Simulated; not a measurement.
The parent structure is Be₂C (space group Fm-3m, No. 225; a = 4.328 Å). Axes: x, y, z lie along the cube axes.

Level of theory: PBE (PAW, no SOC).

It is then changed as follows: biaxial strain +2.08 %, plane normal [111], relaxed out of plane (Cartesian); in-plane vectors clamped, the third vector and the atoms free.

Problem. How does this affect the in-plane stress?

Solution. The mean in-plane stress (compression positive) amounts to -9.8 GPa.

Problem. Predict the new out-of-plane strain.

Solution. The out-of-plane strain comes out as -0.55 %.

Stability against distortions was not tested.
